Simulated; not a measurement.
Output of an unnamed-code run (abridged):

```
WARN basis.ecutwfc = 500 eV, the default
WARN dft: RAYON_NUM_THREADS=1 ignored (pool sized by the plan → 1); use --threads N
Pseudopotentials: kind: paw
Pseudopotential: Tc, paw, valence charge 15
Pseudopotential: N, paw, valence charge 5
Crystal: 2 atoms, lattice volume = 24.188 Å³
Basis set: ecut = 500 eV, 609 PW (Γ), exchange–correlation on 48×48×48 points (8 copies of the dense FFT grid, shifted against one another)
Bands: 14, of which v1, the nominal top of the filled ones, is band 10 counted from 1 (9 counted from 0)
Symmetry: 24 space group operations
Space group: F-43m (ITA 216), of the structure as read, at distance tolerance 2.9e-5 Å
k-points: 29 of 512 (time reversal used)
PAW frozen core: Tc, regenerated for the run's functional, and the local potential with it
PAW frozen core: N, regenerated for the run's functional, and the local potential with it
Initial density: superposition of atomic densities (chi_scale 0.1, normalization cell, long waves kept (reshape's long-wave potential 0.00 eV rms))
Initial wavefunctions: pseudopotential atomic-orbital guess
Eigensolver: davidson
Functional: x = pbesol(κ = 0.804, μ = 0.12345679012345678), c = pbesol(β = 0.046)
SCF iter   1: F=—  HF=-5716.312208 eV  |F-HF|=—  |Δ(HF+E_count)|=         —  Δρ=6.11e-2  dr2=5.28e-1  ethr=3.10e-3  ⟨swp⟩=5.0  Hψ=1843  notcnv=0
all-band conjugate gradients solve this SCF's bands
preconditioner: auto → none
SCF iter   2: F=—  HF=-5716.232436 eV  |F-HF|=—  |Δ(HF+E_count)|=   7.98e-2  Δρ=3.51e-2  dr2=2.20e-1  ethr=2.64e-3  ⟨swp⟩=1.0  Hψ=638  notcnv=0
SCF iter   3: F=—  HF=-5716.170738 eV  |F-HF|=—  |Δ(HF+E_count)|=   6.17e-2  Δρ=3.05e-3  dr2=9.57e-4  ethr=1.10e-3  ⟨swp⟩=2.2  Hψ=537  notcnv=0
SCF iter   4: F=—  HF=-5716.171014 eV  |F-HF|=—  |Δ(HF+E_count)|=   2.76e-4  Δρ=4.31e-4  dr2=2.31e-5  ethr=4.78e-6  ⟨swp⟩=2.3  Hψ=675  notcnv=0
SCF iter   5: F=—  HF=-5716.171024 eV  |F-HF|=—  |Δ(HF+E_count)|=   9.66e-6  Δρ=4.93e-5  dr2=3.61e-7  ethr=1.16e-7  ⟨swp⟩=2.7  Hψ=640  notcnv=0
SCF iter   6: F=-5716.171024 eV  HF=-5716.171024 eV  |F-HF|=2.78e-8  |Δ(HF+E_count)|=   1.28e-7  Δρ=1.30e-5  dr2=3.41e-8  ethr=5.00e-10  ⟨swp⟩=5.9  Hψ=1904  notcnv=0
SCF 1 converged in 6 iterations: F = -5716.171024 eV  dr2 = 3.41e-8
SCF converged after 6 iterations
Free energy (F): -5716.171024 eV
Harris-Foulkes:  -5716.171024 eV  (|F-HF|=2.78e-8)
Internal energy: -5716.116770 eV  (E = F + TS)
E sigma→0 (E₀):  -5716.143897 eV
Entropy (-TS):   -0.054254 eV (-27.127 meV/atom)
Fermi energy:    16.146962 eV
--- Per-component energies (eV) ---
  E_band       = -119.825214
  E_kinetic    = 750.221295
  E_local      = -1648.260460  (includes V_loc(G=0)·N_el)
  E_nonlocal   = 324.328055
  E_hartree    = 481.065389
  E_xc         = -294.884135
  E_vxc        = -366.527839  (∫ρ·V_xc dr)
  E_paw        = -3342.556651  (= ΣΔE_a)
  E_vpaw       = -141.709302  (= ΣTr[D̂ρ^β])
  E_aug_tail   = -0.000040  (compensation charges beyond the density's cutoff)
  E_ewald      = -1986.285166
  E_core_change = 0.254943  (= ΣΔE_core)
  E_smearing   = -0.054254  (= −TS)
  E_closure    = 0.000000  (closes the sum)
  Σ components = -5716.171024   (vs F -5716.171024, Δ=0.00e0)
--- Forces (eV/Å), atoms counted from 1 ---
  atom   1  Tc    -0.00000000     0.00000000    -0.00000000
  atom   2  N      0.00000000    -0.00000000    -0.00000000
  max |Σ_I F_I| component: 5.00e-16 eV/Å
--- Stress (GPa, compression-positive) ---
      -10.930840       0.000000       0.000000
        0.000000     -10.930840      -0.000000
        0.000000      -0.000000     -10.930840
  P = ⅓ Tr σ = -10.9308 GPa (-109.308 kbar)
  The stress holds the Pulay correction. Without it, at fixed plane waves, as pw.x and ABINIT print it: P = -10.9507 GPa
--- Band table (eV; the first three rows and the last of 29) ---
  k-point 0: bands = ["-51.0111", "-23.0298", "-23.0298", "-23.0298", "-0.5190", "9.3072", "9.3072", "9.3072", "15.2554", "15.2554", "16.9998", "21.0713", "21.0713", "21.0713"]
  k-point 1: bands = ["-51.0068", "-23.0769", "-23.0364", "-23.0364", "-0.3600", "9.1745", "9.4325", "9.4325", "15.1533", "15.1533", "17.6558", "20.6503", "21.0658", "21.0658"]
  k-point 2: bands = ["-50.9964", "-23.1892", "-23.0523", "-23.0523", "0.0019", "9.1277", "9.7059", "9.7059", "15.1140", "15.1140", "18.1773", "20.5846", "20.7247", "20.7247"]
  k-point 28: bands = ["-50.9721", "-23.2756", "-23.2073", "-23.1443", "0.7509", "9.3493", "10.6649", "11.5943", "13.6196", "15.0386", "16.6286", "17.9630", "19.4920", "26.5275"]
```

The structure:

```xyz
2
Lattice="0.0000 2.2954 2.2954 2.2954 0.0000 2.2954 2.2954 2.2954 0.0000" Properties=species:S:1:pos:R:3 pbc="T T T"
Tc     0.0000     0.0000     0.0000
N      3.4431     3.4431     3.4431
```

Question: What input produced this log?

Answer: Other spellings and defaults could give the same log, and not every line can be read from it. The input that was run (DFT, PBEsol, plane waves, PAW files):

Unnamed-code input:
```yaml
# TcN
crystal:
  lattice:
    - [0.00000000, 2.29539500, 2.29539500]
    - [2.29539500, 0.00000000, 2.29539500]
    - [2.29539500, 2.29539500, 0.00000000]
  atoms:
    - { symbol: Tc, position: [0.00000000, 0.00000000, 0.00000000] }
    - { symbol: N, position: [0.75000000, 0.75000000, 0.75000000] }
kpoints:
  mp_grid:
    grid: [8, 8, 8]
hamiltonian:
  xc: pbesol
  pseudopotentials:
    paw: { folder: ./paw }
    kind: paw
scf:
  occupations:
    method: gaussian
    width: 0.272
output:
  forces: true
  eigenvalues: true
  stress: true
```

The starting cell comes from a database of computed structures (which also holds hypothetical and non-ambient phases and stackings), without a prior relaxation at this level. Spin polarisation is off. With a pressure of about -11 GPa the cell is away from its equilibrium volume at this level. The unnamed code's pressure includes its estimate of the finite-basis (Pulay) stress.

The unnamed code is a quantum-chemistry and plane-wave program.
